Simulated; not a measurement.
The starting structures come from a database of crystals and need not be the phases stable at ambient conditions.

 Where the default PAW files enter, the runs use the earlier of the program's two default sets.

# Evanescent states of Li2H6Pt (Fm-3m, not sure to be the ambient phase, 9 atoms a cell, 8.2 Å³ an atom) along the normal of (001)

Method: r2SCAN (plane waves, PAW).

The gap is the functional's own, uncorrected, and κ follows it; spin-orbit coupling is left out. Mid-gap values are interpolated between the computed energies.

Energies count from the valence-band top; κ is the least over a 6×6 mesh across the current.

| E (eV) | κ (1/Å) | where |
|---|---|---|
| 0.08 | 0.107 | off Γ |
| 0.24 | 0.173 | off Γ |
| 0.40 | 0.217 | off Γ |
| 0.56 | 0.241 | off Γ |
| 0.72 | 0.261 | off Γ |
| 0.88 | ___ | off Γ |
| 1.04 | ___ | off Γ |
| 1.20 | ___ | off Γ |
| 1.36 | ___ | off Γ |
| 1.52 | ___ | off Γ |
| 1.68 | ___ | off Γ |
| 1.84 | ___ | off Γ |
| 2.00 | ___ | off Γ |
| 2.16 | ___ | off Γ |
| 2.32 | ___ | off Γ |
| 2.48 | 0.246 | off Γ |
| 2.64 | 0.221 | off Γ |
| 2.80 | 0.192 | off Γ |
| 2.96 | 0.157 | off Γ |
| 3.12 | 0.109 | off Γ |

Q: Complete the blanks.

A: 
- 0.88, κ (1/Å): 0.279
- 1.04, κ (1/Å): 0.294
- 1.20, κ (1/Å): 0.307
- 1.36, κ (1/Å): 0.319
- 1.52, κ (1/Å): 0.330
- 1.68, κ (1/Å): 0.336
- 1.84, κ (1/Å): 0.321
- 2.00, κ (1/Å): 0.305
- 2.16, κ (1/Å): 0.287
- 2.32, κ (1/Å): 0.267
